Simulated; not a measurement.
Consider KTaO$_{3}$ in the cubic perovskite structure (space group Pm-3m, No. 221).

```yaml
crystal:
  lattice:
    - [3.95200, 0.00000, 0.00000]
    - [0.00000, 3.95200, 0.00000]
    - [0.00000, 0.00000, 3.95200]
  atoms:
    - { symbol: K, position: [0.00000, 0.00000, 0.00000] }
    - { symbol: Ta, position: [0.50000, 0.50000, 0.50000] }
    - { symbol: O, position: [0.50000, 0.00000, 0.50000] }
    - { symbol: O, position: [0.00000, 0.50000, 0.50000] }
    - { symbol: O, position: [0.50000, 0.50000, 0.00000] }
```

Cartesian axes are those of the cell as printed.

Calculations: LDA (PAW, no spin-orbit coupling).

Strains are applied to the cell and any free atomic positions relax; under biaxial strain the out-of-plane vector relaxes too.

One change was made to it. Results:

```csv
quantity,base,after
band gap,2.13 eV,2.06 eV
volume per atom,12.34 Å³,12.59 Å³
energy relative to the base (free energy F),0 meV/atom,+5.8 meV/atom
```

Task: Which change produced these results?
A. biaxial strain +0.60 %, plane normal [001], relaxed out of plane
B. biaxial strain +3.00 %, plane normal [001], relaxed out of plane
C. biaxial strain +1.20 %, plane normal [001], relaxed out of plane

Result: C, biaxial strain +1.20 %, plane normal [001], relaxed out of plane. For comparison, the energy relative to the base in the other runs: biaxial strain +0.60 %, plane normal [001], relaxed out of plane gives +1.5 meV/atom; biaxial strain +3.00 %, plane normal [001], relaxed out of plane gives +34 meV/atom.

With Ta present, leaving out spin-orbit coupling can change the band edges. The strained cells kept the symmetry P4/mmm, which holds every atom on its centrosymmetric site, so polar displacements, which tensile strain can favour in this incipient ferroelectric, are left out. No phonon test of stability was made.
